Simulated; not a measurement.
The reference is KMgF3 in the cubic perovskite structure (space group Pm-3m, No. 221; a = 3.991 Å).

Now apply this change: every lattice vector is shortened by 1.62 %; the atoms relax in the strained cell.

Levels (PAW): PBEsol (420 eV, spin-orbit coupling left out); HSE06 (420 eV, no SOC).

The geometry is relaxed with PBEsol.

| Item | Result |
|---|---|
| PBEsol band gap | 7.49 eV |

With HSE06 at the same geometry, the band gap grows by 2.46 eV, from 7.49 eV to 9.95 eV.

Single points use the geometry relaxed with PBEsol. HSE06 was sampled on its mesh, a few special points and the semilocal edge points, so its gap is an upper bound. Stability against distortions was not tested.
